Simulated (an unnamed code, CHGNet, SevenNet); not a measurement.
**TeO2 (P4₁2₁2, No. 92): properties by level of theory**

```tsv
level (code)	lattice parameter a (Å)	lattice parameter c (Å)
CHGNet 0.3.0 (CHGNet)	5.086	7.427
SevenNet-l3i5 (SevenNet)	4.973	7.618
LDA (unnamed code)	4.744	7.373
PBEsol (unnamed code)	4.838	7.469
r²SCAN (unnamed code)	4.844	7.704
```

The unnamed code's density-functional and Hartree–Fock values are scalar-relativistic unless marked +SOC, with PAW data made under PBE.

The unnamed code is a quantum-chemistry and plane-wave program.
